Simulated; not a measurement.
Defect: interstitial H in wurtzite GaN, charge state +1. The step: a concerted move, in which H travels most; the atom moves 1.06 Å along (0.27, 0.02, 0.13) of the unit cell; at both ends H is an interstitial bonded to a host N atom; the moving atom starts with neighbours Ga at 1.93; N at 1.02 Å and ends with Ga at 1.87; N at 1.02 Å. DFT values are from the program (plane-wave PAW, 420 eV unless said) in a cell of 72 host sites, spin-restricted, static, with no finite-size correction. The charge state is imposed; whether it is stable for some Fermi level was not computed. Sites that were not tried may lie lower. For the PBE band: the saddle point's order was not checked.

```
Level                                                                      Forward barrier (eV)  Cost of the band or of the saddle's single point
-------------------------------------------------------------------------  --------------------  ------------------------------------------------
CHGNet universal potential (has no charge state), its own band                             0.24                                                 -
PBE, one k-point at (0.125, 0.250, 0.250), band relaxed                                    0.29                      very roughly 11 core-minutes
PBE, a 2×2×2 k-point mesh shifted by half a step along c, same geometries                  0.29                    around 80 core-seconds (rough)
r2SCAN at 500 eV, one k-point at (0.125, 0.250, 0.250), same geometries                       …                    around 50 core-seconds (rough)
```

Q: Complete the blanks.

A: 
- r2SCAN at 500 eV, one k-point at (0.125, 0.250, 0.250), same geometries, Forward barrier (eV): 0.35

The program is a first-principles code.
